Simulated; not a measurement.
The parent structure is AlP in the zinc blende structure (space group F-43m, No. 216; a = 5.507 Å). Axes: x, y, z lie along the cube axes.

Computed with PBE/PAW, no spin-orbit coupling, earlier PAW set.

Base values:

The smallest direct gap is 3.09 eV and the electron mass comes out as 0.81 mₑ along k, 0.25 mₑ across (at X).

Modification: uniaxial stress, 2 GPa tension along z; all other stress components relax to zero.

Question: Estimate the effect on the smallest direct gap, strain response, energy relative to the base and electron mass.

Answer: The smallest direct gap falls by 0.12 eV, from 3.09 eV to 2.97 eV; the strain response (xx, yy, zz) amounts to (−0.71, −0.71, +2.22) %; the energy increases by 2.8 meV/atom; the electron mass becomes 0.82 mₑ along k, 0.26 mₑ across (at X) (base: 0.81 mₑ along k, 0.25 mₑ across (at X)).

Effective masses come from finite differences of ±0.01 Å⁻¹. Along k means along the line from Γ to the band edge. Stability under load was not tested beyond the relaxation.
